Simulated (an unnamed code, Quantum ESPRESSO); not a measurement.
An unnamed-code input for a self-consistent single point of LiCoO2 (R-3m, 4 atoms in the cell) (DFT, PBEsol, plane waves, PAW files made with PBE):

Unnamed-code input:
```yaml
crystal:
  lattice:
    - [1.405630, 0.811541, 4.636487]
    - [-1.405630, 0.811541, 4.636487]
    - [0.000000, -1.623082, 4.636487]
  atoms:
    - { symbol: Li, position: [0.000000, 0.000000, 0.000000] }
    - { symbol: Co, position: [0.500000, 0.500000, 0.500000] }
    - { symbol: O, position: [0.240010, 0.240010, 0.240010] }
    - { symbol: O, position: [0.759990, 0.759990, 0.759990] }
kpoints:
  mp_grid: { grid: [14, 14, 14] }
hamiltonian:
  xc: pbesol
  pseudopotentials: { paw: { folder: ./paw }, kind: paw }
scf:
  occupations: { method: fixed }
output:
  forces: true
  eigenvalues: true
  stress: true
```

Question: Translate this input to Quantum ESPRESSO.

Answer: This is the input that was run; spellings and numerical settings could be chosen otherwise.

```fortran
&CONTROL
    calculation = 'scf'
    outdir = './tmp/'
    pseudo_dir = './'
    tprnfor = .true.
    tstress = .true.
/
&SYSTEM
    ibrav = 5
    celldm(1) = 9.283039194
    celldm(4) = 0.83624692188
    nat = 4
    ntyp = 3
    ecutwfc = 50
    ecutrho = 400
    occupations = 'fixed'
    nbnd = 20
/
&ELECTRONS
    conv_thr = 1.0e-11
/
ATOMIC_SPECIES
Li     6.9400  li_pbesol_v1.4.uspp.F.UPF
Co    58.9332  co_pbesol_v1.2.uspp.F.UPF
O     15.9990  o_pbesol_v1.2.uspp.F.UPF
ATOMIC_POSITIONS {crystal}
Li    0.000000000    0.000000000    0.000000000
Co    0.500000000    0.500000000    0.500000000
O     0.240010000    0.240010000    0.240010000
O     0.759990000    0.759990000    0.759990000
K_POINTS {automatic}
14 14 14  0 0 0
```

Basis settings and potentials, where a program has them, do not carry over. This input uses DFT, PBEsol, plane waves, GBRV 1.5 ultrasoft (PBESOL) pseudopotentials.

The starting cell comes from a database of computed structures (which also holds hypothetical and non-ambient phases and stackings), without a prior relaxation at this level.
